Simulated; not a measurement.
**Worked sum: energy of configuration A over configuration B**

Consider the energy of configuration A over configuration B. The value is E(A) − E(B).

A: a slab of TiN (rock salt, Fm-3m) cut along (100), 33 atoms, square cell of 6.01 Å (36.1 Å²), symmetry P4mm, 8.6 Å thick under 16 Å of vacuum, in-plane vectors held at the crystal's; planes from bottom to top: Ti4N4 × 3 | Ti3N4 | Ti | N, its two faces unlike (dipole correction applied); added, foreign or displaced atoms, above the top plane: N bound to 1 Ti at 1.66 Å; partly filled levels (a metallic host or states in the gap) with PBE; spin state with PBE: net moment 0.2 μB a cell.

B: a slab of TiN (rock salt, Fm-3m) cut along (100), 33 atoms, square cell of 6.01 Å (36.1 Å²), symmetry P4mm, 7.5 Å thick under 16 Å of vacuum, in-plane vectors held at the crystal's; planes from bottom to top: Ti4N4 × 4 | N, its two faces unlike (dipole correction applied); added, foreign or displaced atoms, above the top plane: N bound to 1 N at 1.35 Å; partly filled levels (a metallic host or states in the gap) with PBE; spin state with PBE: no moments.

Setting: static, neutral cells (PAW) whose structures rest at the PBE level. The program runs with its default PAW set. Other levels take these structures. The lattices are those relaxed with PBE, so at other levels the solids can be strained, which adds to the spread. Larger cells are relaxed from a start prepared with the learned potential CHGNet, on a coarser mesh till forces fall under 0.03 eV/Å, which some starts already meet. A dispersion term (D3(BJ), or D4 for r2SCAN) was computed beside these levels and is taken off wherever the name lacks it. No search over spin orders was made beyond those shown. Cell A has symmetry P4mm and got no random move, so less symmetric positions, which may lie lower, weren't tried. Cell B has symmetry P4mm and got no random move, so less symmetric positions, which may lie lower, weren't tried.

Total energies of the cells in eV, at zero smearing width. They compare only within one column; the weights balance every element.

| cell | atoms | weight | PBE | RPBE |
|---|---|---|---|---|
| A: TiN(100) slab with N added or displaced | 33 | +1 | -46569.54038 | -46664.01076 |
| B: TiN(100) slab with N added or displaced | 33 | −1 | -46570.34959 | -46664.55697 |

PBE: (-46569.54038) − (-46570.34959) = 0.809 eV.

RPBE: (-46664.01076) − (-46664.55697) = 0.546 eV.

What follows from the PBE value: With equal degeneracies and no entropy terms, the ratio of A to B in equilibrium is exp(−ΔE/k_BT) with ΔE = 0.809 eV: 2.6×10^-14 at 300 K and 8.4×10^-5 at 1000 K.
